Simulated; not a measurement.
What a Nb vacancy does to NbP

The reference is a 16-atom supercell of NbP (space group I4_1md, No. 109; a = 3.3205 Å, c = 11.2875 Å) at its relaxed geometry.

Now apply this change: one Nb atom is removed, atoms relaxed at fixed cell.

Computed with an electronic-structure code, PBEsol, PAW, cutoff 420 eV, no spin-orbit coupling. Settings: 6×6×6 k-points, 0.05 eV Fermi–Dirac smearing.

- Pressure: -1.8 GPa (base 0.0 GPa)
- Energy gained by relaxation: 0.14 eV
- Mean distance from the defect site to its nearest host atoms: 2.50 Å (base 2.52 Å)

The cell is small, so the values are those of an ordered compound at a high defect concentration; dilute-limit values will differ. The supercell with the vacancy has no symmetry (P1) from the start, so none constrained the relaxation. The final runs are not spin-polarised. The defect cell is not spin-polarised.
